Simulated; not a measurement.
GaAgS₂ in the chalcopyrite structure (space group I-42d, No. 122)

```cif
data_Ag4Ga4S8
_chemical_formula_sum 'Ag4 Ga4 S8'
_space_group_name_H-M_alt 'I-42d'
_space_group_IT_number 122
_space_group_name_Hall 'I -4 2bw'
_cell_length_a 5.65130
_cell_length_b 5.65130
_cell_length_c 10.49878
_cell_angle_alpha 90.000
_cell_angle_beta 90.000
_cell_angle_gamma 90.000
loop_
_atom_site_label
_atom_site_type_symbol
_atom_site_symmetry_multiplicity
_atom_site_Wyckoff_symbol
_atom_site_fract_x
_atom_site_fract_y
_atom_site_fract_z
_atom_site_occupancy
Ag1 Ag 4 a 0.00000 0.00000 0.00000 1
Ga1 Ga 4 b 0.00000 0.00000 0.50000 1
S1 S 8 d 0.25000 0.21827 0.37500 1
```
(The calculation used a cell of 8 atoms; values per cell refer to that cell.)

All numbers come from PBEsol/PAW, spin-orbit coupling left out. Settings: 8×8×8 k-points, 0.05 eV Fermi–Dirac smearing.

| Property | Result |
|---|---|
| Volume per atom | 20.96 Å³ |
| Density | 4.79 g/cm³ |
| Band gap | 0.93 eV, direct at Γ |
| Electron mass | 0.12 mₑ along c, 0.14 mₑ across |
| Hole mass | 0.14 mₑ along c, 1.1 mₑ across |
| Total energy | -3259.328 eV/atom (σ→0; compares only within this code and set-up) |

Effective masses come from finite differences of ±0.01 Å⁻¹. No phonon test of stability was made.
